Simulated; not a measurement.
Surface energy of the (201) surface of tetragonal MoSi2 in its 1x1 cell (cut with top plane Si, bottom plane Si), outermost plane spacing 0.26 Å in the ideal cut, worked from total energies, which count from the potentials' own zero.

The numbers are results of PBE (plane waves to 420 eV, PAW), not measurements.

Model: 42-atom slab, Mo14Si28, 10.8 Å thick at the start, 12x3x1 mesh, Fermi-Dirac 0.1 eV, dipole correction, all atoms relaxed; symmetry of the start imposed; no spin, no spin-orbit, no U.

```
quantity                                                value
---------------------------------------------  --------------
slab, Mo14Si28                                 -87188.8126 eV
bulk cell, MoSi2, on the slab's in-plane mesh   -6229.1244 eV
area of one face                                    51.699 Å²
```

Task: What surface energy follows, as the mean over the slab's two faces?

Result: the slab holds N = 14 bulk cells, so E(slab) − N·E(bulk) = 18.928 eV. Divided by 2A = 103.40 Å² this is 183.1 meV/Å², and with 1 eV/Å² = 16.02 J/m², γ = 2.93 J/m².
